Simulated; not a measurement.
Functionals compared on a constructed model of the (110) surface of bcc Ta, a pseudomorphic layer of Nb in the host's stacking (bottom of the slab: a bare face, its two planes held), in the program (plane waves, PAW). The structure was relaxed with PBE; the other rows are single points on it. Cutoff 420 eV.

Model: 7-atom slab, 14.8 Å thick at the start, 14x14x1 mesh, Fermi-Dirac 0.1 eV, dipole correction, 2 atoms held, the rest relaxed; start symmetry kept, larger cells not searched; no spin, no spin-orbit, no U. It is one candidate, not shown to be the stable structure of the face. These notes are the PBE run's.

```json
[
 {"functional": "PBE", "work function of the top face (eV)": "4.51", "rough cost of the single point": "–"},
 {"functional": "RPBE", "work function of the top face (eV)": "4.37", "rough cost of the single point": "around 70 core-seconds (rough)"}
]
```

The program is a code for electronic structure.
